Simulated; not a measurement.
Given:

```
CaB2C2
1.0
   -2.55456     2.55456     3.53293
    2.55456    -2.55456     3.53293
    2.55456     2.55456    -3.53293
Ca B C
2 4 4
Direct
  0.75000   0.75000   0.00000
  0.25000   0.25000   0.00000
  0.36344   0.86344   0.22688
  0.63656   0.13656   0.77312
  0.86344   0.63656   0.50000
  0.13656   0.36344   0.50000
  0.66155   0.83845   0.50000
  0.33845   0.16155   0.50000
  0.83845   0.33845   0.17690
  0.16155   0.66155   0.82310
```

No spin polarisation.

The values are results of r2SCAN, PAW, 500 eV (spin-orbit coupling left out), earlier PAW set, not measurements. k-mesh 9×9×9 (Γ-centred); smearing 0.05 eV (Fermi–Dirac).

### Question
Predict the pressure (mean of the normal stresses, compression positive).

### Answer
29.90 GPa.

### Question
Predict the band gap.

### Answer
0.58 eV.

### Question
Estimate the smallest direct gap.

### Answer
0.76 eV.

The cells carry an imposed strain or load. Whether these cells are dynamically stable was not tested. The cell was made from CaB$_{2}$C$_{2}$ (space group I4/mcm, No. 140; a cell from a computed database, its experimental status unchecked) by this change: isotropic strain −4.42 %.
